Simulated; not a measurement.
**Worked sum: energy of one form of Li over another**

Consider the energy of one form of Li over another. The value is E(A) − E(B), in meV per atom.

A: Li (R-3m), 3 atoms in the cell; this is a structure built by hand that this text hasn't matched to a measured one.
```
CELL_PARAMETERS angstrom
     -1.47694     2.55814     0.00000
     -2.95389     0.00000     0.00000
     -1.47694     0.85271     7.25852
ATOMIC_POSITIONS crystal
  Li 0.00000 0.00000 0.00000
  Li 0.22224 0.22224 0.33328
  Li 0.77776 0.77776 0.66672
```

B: Li (bcc, Im-3m), 1 atom in the cell. Conventional cell: a = b = c = 3.325 Å, α = β = γ = 90.00°.

The program with PAW potentials; structures come from PBE+D3(BJ) relaxations, nuclei static, no net charge. The program runs with its default PAW set. Other levels take these structures. The lattices are those relaxed with PBE+D3(BJ), so at other levels the solids can be strained, which adds to the spread. The D3(BJ) term is taken off the PBE energies; RPBE was run without a dispersion term.

Total energies of the cells in eV, at zero smearing width. They compare only within one column; the weights balance every element.

```csv
cell,atoms,weight,PBE,RPBE
A: Li (R-3m),3,+1,-614.03720,-616.26812
B: Li (bcc),1,−3,-204.67814,-205.42229
```

PBE: (-614.03720) − 3 × (-204.67814) = -0.003 eV; dividing by 3 atoms gives -1 meV/atom.

RPBE: (-616.26812) − 3 × (-205.42229) = -0.001 eV; dividing by 3 atoms gives 0 meV/atom.
